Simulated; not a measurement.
# NaCl: energy against volume

NaCl (rock salt, Fm-3m, 23.095 Å³/atom at rest, cube axes along x, y and z) under an equal strain ε along all three axes. PBE in a plane-wave DFT program (PAW, default set), 420 eV, 10×10×10 Γ-centred mesh, Fermi-Dirac smearing 0.05 eV; ions are relaxed within the symmetry of each cell.

Here V stands for volume and E for E less E0.

| volume (Å³/atom) | E less E0 (meV/atom) | pressure (GPa) |
|---|---|---|
| 21.078 | ? | ? |
| 21.737 | 6.64 | 1.65 |
| 22.071 | 3.67 | 1.20 |
| 22.409 | 1.61 | 0.77 |
| 22.750 | 0.40 | 0.37 |
| 23.095 | 0.00 | 0.00 |
| 23.443 | 0.37 | -0.34 |
| 23.795 | 1.46 | -0.66 |
| 24.150 | 3.24 | -0.95 |
| 24.508 | 5.68 | -1.22 |

Taking the third-order Birch-Murnaghan form, a cubic in V^(-2/3) for E over the 9 complete rows: With u = V^(-2/3) - 0.1234, the rows have u = 0.0049907, 0.0036921, 0.0024109, 0.0011506, -0.0000929, -0.0013162, -0.0025232, -0.0037107, -0.0048792. Least squares gives E = 0.002 + 54.5·u + 252492·u² + 600869·u³. Residuals (row less fit): 0.002, -0.005, 0.001, 0.000, 0.001, 0.004, -0.002, -0.006, 0.003; standard error 0.004 (degrees of freedom: 5). Its minimum lies at u = -0.0001080, so V0 = (0.1232920)^(-3/2) = 23.10. There d²E/du² = 504600 and d³E/du³ = 3605000, so B0 = (4/9) × 23.10^(-7/3) × 504600 × 0.160218 = 23.6 GPa (the last factor turns the table's units into GPa).

**Question.** Predict the withheld E at V = 21.078 from the fit, and compare with the calculation.

**Answer.** u = 0.0076530, so E = 0.002 + 54.5 × 0.0076530 + 252492 × 0.0076530² + 600869 × 0.0076530³ = 15.476 meV/atom. The calculation gives 15.48 meV/atom, which the fit meets to the printed digits. The row lies outside the fitted rows, so this is an extrapolation. The fitted rows scatter only by rounding.

Other structures, which can take over under pressure, weren't tried. Rows are the converged runs of the series near zero and its far end; series whose fitted rows scatter by over a few per cent of the range, as at a crossing or softening among them, aren't shown in this form.
